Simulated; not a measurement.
**What x(Ag) = 0.333, 3 atoms, Immm does to Cu**

The parent structure is Cu in the fcc (Cu type) structure (space group Fm-3m, No. 225; a = 3.577 Å).

The other end (x = 1) is Ag in the fcc (Cu type) structure (space group Fm-3m, No. 225): 17.30 Å³/atom, gap zero.

One thing is altered: Ag replaces 33.3 % of the Cu, ordered in a cell of 3 atoms (starting symmetry Immm) and fully relaxed.

The values are results of plane-wave PAW DFT at the r2SCAN level (unnamed code 500 eV), no SOC, not measurements. k-mesh 21×21×21 (Γ-centred); smearing 0.05 eV (Fermi–Dirac), for the changed cell.

```tsv
quantity	base	changed	shift
volume per atom	11.44 Å³	13.45 Å³	+2.01 Å³
density	9.22 g/cm³	9.67 g/cm³	+0.444 g/cm³
shortest interatomic distance	2.529 Å	2.509 Å	-0.020 Å
band gap	zero	zero	–
mixing energy (to 0.01 eV only: unlike meshes or grids)	–	+0.11 eV/atom	–
deviation of the volume from the linear (Vegard-type) interpolation	–	+0.4 %	–
```

Each cell is one ordered arrangement of few atoms, which overstates ordering effects compared with a random alloy. No phonon test of stability was made. The final runs are not spin-polarised.
